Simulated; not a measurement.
AlN (Fm-3m, No. 225, 2 atoms in the cell; start mp-1330; rocksalt, the high-pressure phase; wurtzite is the stable form at ambient pressure), treated with HSE06 form with 10 % exact exchange (PAW).

Settings: plane-wave cutoff 460 eV, 10×10×10 k mesh, Fermi–Dirac smearing 0.01 eV, scalar-relativistic PAW data made under PBE.

Cell (relaxed with PBEsol):

```xyz
2
Lattice="0.0000 2.0226 2.0226 2.0226 0.0000 2.0226 2.0226 2.0226 0.0000" Properties=species:S:1:pos:R:3 pbc="T T T"
Al     2.0226     2.0226     2.0226
N      0.0000     0.0000     0.0000
```

Question: Predict the band gap and smallest direct gap on the k points sampled.

Answer: 
band gap: 5.17 eV (on the SCF k mesh) (indirect)
smallest direct gap on the k points sampled: 6.25 eV

Note: cell and atoms aren't relaxed at this level (pressure 1.6 GPa).

Static lattice: no zero-point or thermal effects.

A start named mp-… is a Materials Project structure.

The program is a quantum-chemistry and plane-wave code.
